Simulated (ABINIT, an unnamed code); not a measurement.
An ABINIT input for a self-consistent single point of InSb (F-43m, 2 atoms in the cell) (DFT, PBEsol, plane waves, PAW (JTH v2.0 PBE PAW, files made for PBE)):

```
# InSb, JTH v2.0 PBE PAW
pp_dirpath "./"
pseudos "In.GGA_PBE-JTH.xml, Sb.GGA_PBE-JTH.xml"
acell 4.6903948431 4.6903948431 4.6903948431 Angstrom
rprim
        -0.0000000000    0.7071067812    0.7071067812
         0.7071067812   -0.0000000000    0.7071067812
         0.7071067812    0.7071067812   -0.0000000000
natom 2
ntypat 2
znucl 49 51
typat 1 2
xcart
         0.0000000000    0.0000000000    0.0000000000
         1.6583050000    1.6583050000    1.6583050000
      Angstrom
ecut 40 Ry
pawecutdg 80 Ry
pawxcdev 0
ixc -116133
occopt 3
tsmear 0.00367493
nband 19
kptopt 1
ngkpt 6 6 6
nshiftk 1
shiftk 0 0 0
nstep 60
tolvrs 1.0e-12
prtwf 0
prtden 0
prtvol 1
enunit 1
```

Task: Translate this input to the unnamed code.

Result: This is the input that was run; spellings and numerical settings could be chosen otherwise.

Unnamed-code input:
```yaml
# InSb
crystal:
  lattice:
    - [0.000000, 3.316610, 3.316610]
    - [3.316610, 0.000000, 3.316610]
    - [3.316610, 3.316610, 0.000000]
  atoms:
    - { symbol: In, position: [0.000000, 0.000000, 0.000000] }
    - { symbol: Sb, position: [0.250000, 0.250000, 0.250000] }
kpoints:
  mp_grid: { grid: [6, 6, 6] }
hamiltonian:
  xc: pbesol
  pseudopotentials: { paw: { folder: ./paw }, kind: paw }
scf:
  occupations: { method: fermi_dirac, width: 0.1 }
output:
  forces: true
  eigenvalues: true
  stress: true
```

Basis, cutoffs, solver keys and any potentials are the target program's own. This input uses DFT, PBEsol, plane waves, PAW files made with PBE. Both were run: pressure -2.23 GPa in ABINIT and -1.90 in the unnamed code. The unnamed code's pressure is the one without its finite-basis correction.

On the unnamed code: the starting cell comes from a database of computed structures (which also holds hypothetical and non-ambient phases and stackings), without a prior relaxation at this level. The run gives no clean gap (levels at the Fermi energy touch, overlap or are partly filled at this smearing), which alone does not show that the compound is a metal.

On ABINIT: the starting cell comes from a database of computed structures (which also holds hypothetical and non-ambient phases and stackings), without a prior relaxation at this level. The potentials were made for another functional than the one used. The run gives no clean gap (levels at the Fermi energy touch, overlap or are partly filled at this smearing), which alone does not show that the compound is a metal.
